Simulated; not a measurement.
Stackings of La, each relaxed in full; most need not occur in nature. Hexagonality is the share of layers with hexagonal neighbours. Left out are stackings that lost their coordination; one stacking stands for each hexagonality, so La's own double-hexagonal stacking (hc, 50%) is not among the rows.

The numbers are results of PBE (plane waves to 420 eV, PAW), not measurements. Scalar-relativistic, without spin–orbit coupling.

```json
[
 {"polytype (h, c layers)": "24R (hccccchc)", "hexagonality (%)": "25.00", "energy over the cubic stacking (meV/atom)": "-2"},
 {"polytype (h, c layers)": "6H (hcchcc)", "hexagonality (%)": "33.30", "energy over the cubic stacking (meV/atom)": "-1"},
 {"polytype (h, c layers)": "15R (hcchc)", "hexagonality (%)": "40.00", "energy over the cubic stacking (meV/atom)": "-3"},
 {"polytype (h, c layers)": "12R (hcch)", "hexagonality (%)": "50.00", "energy over the cubic stacking (meV/atom)": "6"},
 {"polytype (h, c layers)": "21R (hcchhhc)", "hexagonality (%)": "57.10", "energy over the cubic stacking (meV/atom)": "6"},
 {"polytype (h, c layers)": "9R (hch)", "hexagonality (%)": "66.70", "energy over the cubic stacking (meV/atom)": "3"},
 {"polytype (h, c layers)": "24R (hchhchhh)", "hexagonality (%)": "75.00", "energy over the cubic stacking (meV/atom)": "10"},
 {"polytype (h, c layers)": "15R (hchhh)", "hexagonality (%)": "80.00", "energy over the cubic stacking (meV/atom)": "withheld"},
 {"polytype (h, c layers)": "2H (hh)", "hexagonality (%)": "100.0", "energy over the cubic stacking (meV/atom)": "25"}
]
```

Task: Fit y = a + b x to the rows shown by least squares, with x the second column and y the third, and predict the withheld row.

Result: The fit gives a = -13.6 and b = 0.342, with a root-mean-square miss of 3.3 on the rows shown. At x = 80.00 it predicts 14; the run gives 14, a miss of 0. So close a hit is partly luck, given the scatter of the rows. The line also fails at x = 0: it gives -13.6 there, while the cubic stacking lies at 0 by definition. The energy is thus not linear in hexagonality over the whole range.
